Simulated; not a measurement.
# Input and output of a self-consistent single point for CsPbCl3 (P1, 5 atoms in the cell) (unnamed code)

Method: PBE0, PAW files made with PBE (plane waves; the unnamed code).

This input was run:

Unnamed-code input:
```yaml
crystal:
  lattice:
    - [5.679840, 0.000000, 0.000000]
    - [0.000000, 5.679840, 0.000000]
    - [0.000000, 0.000000, 5.679840]
  atoms:
    - { symbol: Cs, position: [0.015627, -0.019070, -0.003872] }
    - { symbol: Pb, position: [0.506597, 0.507006, 0.498323] }
    - { symbol: Cl, position: [-0.015738, 0.503589, 0.509720] }
    - { symbol: Cl, position: [0.497655, 0.010149, 0.502369] }
    - { symbol: Cl, position: [0.495859, 0.498326, -0.006540] }
basis:
  ecutwfc: 420.0
kpoints:
  mp_grid:
    grid: [3, 3, 3]
hamiltonian:
  xc: pbe0
  pseudopotentials:
    paw: { folder: ./paw }
    kind: paw
scf:
  occupations:
    method: gaussian
    width: 0.05
output:
  forces: true
  eigenvalues: true
  stress: true
```

The program printed (abridged):

```
WARN output.stress: scf.convergence.dr2_threshold = 1e-7 eV (the SCF's general default) is looser than the 5e-10 eV advised for a printed stress (1e-10 eV for …
WARN output.stress: scf.exx.energy_threshold = 1e-6 eV is looser than the 5e-8 eV advised for a stress under a hybrid functional (1e-8 eV for each atom of the …
WARN dft: RAYON_NUM_THREADS=1 ignored (pool sized by the plan → 1); use --threads N
Pseudopotentials: kind: paw
Pseudopotential: Cs, paw, valence charge 9
Pseudopotential: Pb, paw, valence charge 14
Pseudopotential: Cl, paw, valence charge 7
Crystal: 5 atoms, lattice volume = 183.235 Å³
Basis set: ecut = 420 eV, 3695 PW (Γ), exchange–correlation on 80×80×80 points (8 copies of the dense FFT grid, shifted against one another)
Bands: 27, of which v1, the nominal top of the filled ones, is band 22 counted from 1 (21 counted from 0)
Symmetry: 1 space group operations
Space group: P1 (ITA 1), of the structure as read, at distance tolerance 5.7e-5 Å
k-points: 14 of 27 (time reversal used)
PAW frozen core: Cs, regenerated for the run's functional, and the local potential with it
PAW frozen core: Pb, regenerated for the run's functional, and the local potential with it
PAW frozen core: Cl, regenerated for the run's functional, and the local potential with it
Initial density: superposition of atomic densities (chi_scale 0.1, normalization cell, long waves kept (reshape's long-wave potential 0.01 eV rms))
Initial wavefunctions: pseudopotential atomic-orbital guess
Eigensolver: davidson
Functional: x = pbe(κ = 0.804, μ = 0.2195149727645171), c = pbe(β = 0.06672455060314922), warm-up for x = 0.75 pbe(κ = 0.804, μ = 0.2195149727645171) + 0.25 exact, c = pbe(β = 0.06672455060314922)
   [... inner SCF lines left out ...]
SCF 1 stopped early in 5 iterations: F = -20825.952635 eV  dr2 = 1.50e-4
Functional: x = 0.75 pbe(κ = 0.804, μ = 0.2195149727645171) + 0.25 exact, c = pbe(β = 0.06672455060314922)
Exchange kernel: α = 0.2500, full range, Wigner–Seitz truncation, v(0) = 9950.7906 eV·Å³, q-mesh 3×3×3, nearest image of the exchange supercell L = 17.04 Å, …
SCF 2 stopped early in 6 iterations: F = -20833.097836 eV  dr2 = 2.06e-6
hybrid outer 1: dexx = +1.269e-2 eV, tail = 2.69e-5 eV
Exchange kernel: α = 0.2500, full range, Wigner–Seitz truncation, v(0) = 9950.7906 eV·Å³, q-mesh 3×3×3, nearest image of the exchange supercell L = 17.04 Å, …
SCF 3 converged in 5 iterations: F = -20833.097771 eV  dr2 = 5.46e-10
hybrid outer 2: dexx = +3.166e-7 eV, tail = 9.14e-9 eV, Δε = 3.09e-3 eV (about 7.03e-5 eV left of the loop's levels), ΔF = 5.37e-3 eV/Å (tail 5.58e-4)
hybrid SCF converged: 2 outer / 11 inner (+5 warm-up), last move |dexx| = 3.17e-7 eV, tail = 9.14e-9 eV
Stability not checked (fock_operator)
Free energy (F): -20833.097771 eV
Frozen-core exchange: fock
Harris-Foulkes:  -20833.097771 eV  (|F-HF|=3.60e-10)
Internal energy: -20833.097771 eV  (E = F + TS)
E sigma→0 (E₀):  -20833.097771 eV
Fermi energy:    4.404235 eV
--- Per-component energies (eV) ---
  E_band       = -329.225285
  E_kinetic    = 892.693983
  E_local      = -2660.366443  (includes V_loc(G=0)·N_el)
  E_nonlocal   = 421.705539
  E_hartree    = 1003.823497
  E_xc         = -546.587479
  E_vxc        = -484.281188  (∫ρ·V_xc dr)
  E_exx        = -111.484129  (= α·E_x^exact, valence–valence)
  E_paw        = -17487.097411  (= ΣΔE_a)
  E_vpaw       = -283.656732  (= ΣTr[D̂ρ^β])
  E_aug_tail   = 0.000317  (compensation charges beyond the density's cutoff)
  E_ewald      = -2345.679705
  E_core_change = -0.105939  (= ΣΔE_core)
  E_smearing   = -0.000000  (= −TS)
  E_closure    = -0.000000  (closes the sum)
  Σ components = -20833.097771   (vs F -20833.097771, Δ=3.64e-12)
--- Forces (eV/Å), atoms counted from 1 ---
  atom   1  Cs    -0.00427062     0.02771391    -0.01076682
  atom   2  Pb    -0.22962909    -0.03920443    -0.00833137
  atom   3  Cl     0.23864161     0.02890492    -0.02506637
  atom   4  Cl    -0.00378796    -0.05597816    -0.01536240
  atom   5  Cl    -0.00078752     0.03848752     0.05960168
  max |Σ_I F_I| component: 1.66e-4 eV/Å
--- Stress (GPa, compression-positive) ---
        0.352343      -0.015092      -0.012298
       -0.015092       0.091139       0.016643
       -0.012298       0.016643       0.104754
  P = ⅓ Tr σ = 0.1827 GPa (1.827 kbar)
  The stress holds the Pulay correction. Without it, at fixed plane waves, as pw.x and ABINIT print it: P = 0.1722 GPa
--- Band table (eV; the first three rows and the last of 14) ---
  k-point 0: bands = ["-20.1166", "-15.6070", "-15.5873", "-15.3439", "-15.3422", "-15.3411", "-13.8288", "-13.0000", "-12.9801", "-5.9245", "-5.9230", "-5.9204", "-4.1959", "-2.1875", "-2.1837", "-2.1552", "-0.2085", "-0.2075", "-0.1827", [...]
  k-point 1: bands = ["-20.1150", "-15.6029", "-15.5193", "-15.3450", "-15.3434", "-15.3413", "-13.6964", "-13.2441", "-12.9921", "-5.9113", "-5.9078", "-5.9056", "-5.0442", "-2.1325", "-2.1191", "-0.8486", "-0.2934", "-0.2614", "-0.2449", [...]
  k-point 2: bands = ["-20.1150", "-15.6031", "-15.5191", "-15.3451", "-15.3426", "-15.3418", "-13.6959", "-13.2430", "-12.9940", "-5.9104", "-5.9079", "-5.9055", "-5.0464", "-2.1295", "-2.1204", "-0.8490", "-0.2967", "-0.2600", "-0.2399", [...]
  k-point 13: bands = ["-20.1125", "-15.4899", "-15.4693", "-15.3464", "-15.3448", "-15.3435", "-13.5435", "-13.3100", "-13.2929", "-6.2899", "-5.9494", "-5.9485", "-5.9212", "-0.9243", "-0.8793", "-0.8205", "-0.6263", "-0.6116", "0.0748", "0.0942", [...]
```

The run converged, with 16 iterations in all over 3 SCF loops.

The starting cell comes from a database of computed structures (which also holds hypothetical and non-ambient phases and stackings), without a prior relaxation at this level. Its atoms were displaced at random from the sites of space group no. 221. Spin-orbit coupling is off. The unnamed code's pressure includes its estimate of the finite-basis (Pulay) stress. Another mesh or the band path of this cell gives a smaller gap, so this value is not converged in the mesh.

Cost on one core of a shared machine: roughly 3 min.
